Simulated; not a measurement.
Base system: Mg2Sn (space group Fm-3m, No. 225; a = 6.818 Å; relaxed with 0.1 eV smearing). Axes: x, y, z lie along the cube axes.

The values are results of PBE (plane waves to 420 eV, PAW, scalar-relativistic without spin-orbit coupling), earlier PAW set, not measurements.

Strains are applied to the cell and any free atomic positions relax; under biaxial strain the out-of-plane vector relaxes too; under stress the whole cell relaxes.

One change was made to it. Results:

The energy goes up by 0.4 meV/atom; the shortest interatomic distance rises by 0.004 Å to 2.956 Å.

Q: What was done to the base?
(A) uniaxial strain ε_xx = −2.52 %
(B) biaxial strain +3.27 %, plane normal [111], relaxed out of plane
(C) isotropic strain +0.59 %
(D) biaxial strain −2.47 %, plane normal [001], relaxed out of plane
(E) uniaxial stress, 0.5 GPa tension along x

A: E, uniaxial stress, 0.5 GPa tension along x. For comparison, the shortest interatomic distance in the other runs: biaxial strain +3.27 %, plane normal [111], relaxed out of plane gives 2.938 Å; uniaxial strain ε_xx = −2.52 % gives 2.928 Å; biaxial strain −2.47 %, plane normal [001], relaxed out of plane gives 2.922 Å; isotropic strain +0.59 % gives 2.970 Å.

Stability under load was not tested beyond the relaxation.

The program is a quantum-chemistry and plane-wave code.
